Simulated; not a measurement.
**SiC: response to strain**

Base system: SiC (space group P6_3mc, No. 186; a = 3.078 Å, c = 10.076 Å). Axes: x lies along a and z along c of the hexagonal cell.

Strains are applied to the cell and any free atomic positions relax; under biaxial strain the out-of-plane vector relaxes too.

Computed with PBEsol, no spin-orbit coupling.

| case | ratio −ε⊥/ε∥ | width of the top valence band |
|---|---|---|
| base | – | 2.47 eV |
| biaxial strain −3.00 %, plane normal [001], relaxed out of plane | 0.23 | 2.86 eV |
| biaxial strain −2.25 %, plane normal [001], relaxed out of plane | 0.23 | 2.76 eV |
| biaxial strain −1.50 %, plane normal [001], relaxed out of plane | 0.22 | 2.65 eV |
| biaxial strain −0.75 %, plane normal [001], relaxed out of plane | – | ? |

**Question.** What belongs in the blanks?

**Answer.** 
- biaxial strain −0.75 %, plane normal [001], relaxed out of plane, width of the top valence band: 2.56 eV

The levels and masses belong to the bands next to the band gap. Whether these cells are dynamically stable was not tested.
